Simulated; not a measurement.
# GaSe (P6₃mc, No. 186)

Calculation: PBE-D3(BJ) (plane waves, PAW).

Cell: relaxed at this level.

```yaml
interlayer_binding_energy: 18.9 meV/Å²
layer_repeat_distance: 7.958 Å
gap_between_the_layers: 3.161 Å
```

Note: a polar monolayer was run without dipole correction.

The computed numbers hold no vibrational or temperature effects.

It cost very roughly 30 core-minutes of CPU time.
